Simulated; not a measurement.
## Response to strain in GaS

Start from GaS in the beta-GaS type structure (space group P6_3/mmc, No. 194; layered, stacked along the Cartesian z axis).

```
GaS
1.0
    3.57932     0.00000     0.00000
   -1.78966     3.09978     0.00000
    0.00000     0.00000    15.56521
Ga S
4 4
Direct
  0.33333   0.66667   0.17171
  0.66667   0.33333   0.67171
  0.66667   0.33333   0.82829
  0.33333   0.66667   0.32829
  0.33333   0.66667   0.60286
  0.66667   0.33333   0.10286
  0.66667   0.33333   0.39714
  0.33333   0.66667   0.89714
```

Cartesian axes are those of the cell as printed.

Strains are applied to the cell and any free atomic positions relax.

Level of theory: r2SCAN+rVV10/PAW, spin-orbit coupling left out.

### Question
Only one of these has a direct gap. Which?
(A) isotropic strain −3.44 %
(B) tensor shear ε_xz = +1.33 %
(C) tensor shear ε_xz = −1.42 %
(D) isotropic strain +3.50 %

### Answer
D, isotropic strain +3.50 %. Computed: tensor shear ε_xz = −1.42 %: indirect, Γ → V₂; tensor shear ε_xz = +1.33 %: indirect, Γ → V₂; isotropic strain −3.44 %: indirect, Γ → K; isotropic strain +3.50 %: direct at Γ

No phonon test of stability was made. k-point labels follow each cell's own Brillouin zone.
